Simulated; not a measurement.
**A computed series for SnTe: response to strain**

The reference is SnTe in the rock salt structure (space group Fm-3m, No. 225; a = 6.409 Å). Axes: x, y, z lie along the cube axes.

Strains are applied to the cell and any free atomic positions relax; under stress the whole cell relaxes.

The values are results of PBE/PAW, no SOC, earlier PAW set, not measurements.

Notes on the quantities. energy relative to the base: free energy F.

```json
[
 {"case": "base", "band gap": "0.05 eV", "volume per atom": "32.91 Å³", "energy relative to the base": "0 meV/atom"},
 {"case": "isotropic strain +5.02 %", "band gap": "0.40 eV", "volume per atom": "38.12 Å³", "energy relative to the base": "+80 meV/atom"},
 {"case": "uniaxial strain ε_yy = −0.28 %", "band gap": "zero", "volume per atom": "32.82 Å³", "energy relative to the base": "+0.1 meV/atom"},
 {"case": "uniaxial stress, 2 GPa tension along x", "band gap": "0.08 eV", "volume per atom": "33.52 Å³", "energy relative to the base": "+4.3 meV/atom"}
]
```

Spin-orbit coupling, missing from the scalar runs, can matter with Te. Stability under load was not tested beyond the relaxation. The final runs are not spin-polarised. Gaps under 0.05 eV, about the width of the smearing, are given as zero. The zero or small gap of SnTe can change with the level of theory.
